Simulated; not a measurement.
Cost and result by functional for the adsorption energy of NH3 on monolayer 1H MoS2, one in a 3x3 cell, started at the site 'hollow S-S-S', in the program (plane waves, PAW). Single points on the PBE structure, on one kind of machine; costs are rough ratios of the slab run's core time (references not counted) to the cheapest single point. r2SCAN's cost holds its higher cutoff (500 against 420 eV). Differences are taken against HSE06 for comparison alone: no measured value is at hand, so the table doesn't rank accuracy. All four functionals ran on the same k-mesh.

Host crystal: monolayer 1H MoS2, with a band gap (PBE, scalar-relativistic without spin-orbit coupling).

Model: 31-atom slab, 2x2x1 mesh, Fermi-Dirac 0.01 eV, dipole correction, 1 atoms held, the rest relaxed; no symmetry held; no spin, no spin-orbit, no U, no dispersion correction. At the end no host atom lies within bonding distance. In PBE it is, or lies within 0.03 eV of, the lowest of the starts that converged. These notes are the PBE run's. Adsorption energies are against NH3(g). A negative adsorption energy means that the adsorbate is more stable on the surface than in its reference.

```csv
functional,relative cost,adsorption energy (eV),less HSE06 (eV)
RPBE,1,0.02,0.04
r2SCAN,2,-0.05,-0.03
HSE06,40,-0.02,0.00
PBE (the relaxed run's value),–,-0.03,-0.01
```

The values span 0.07 eV, while the single points' costs differ by a factor of roughly 40. Differences are of unrounded values.

The program is a code for electronic structure.
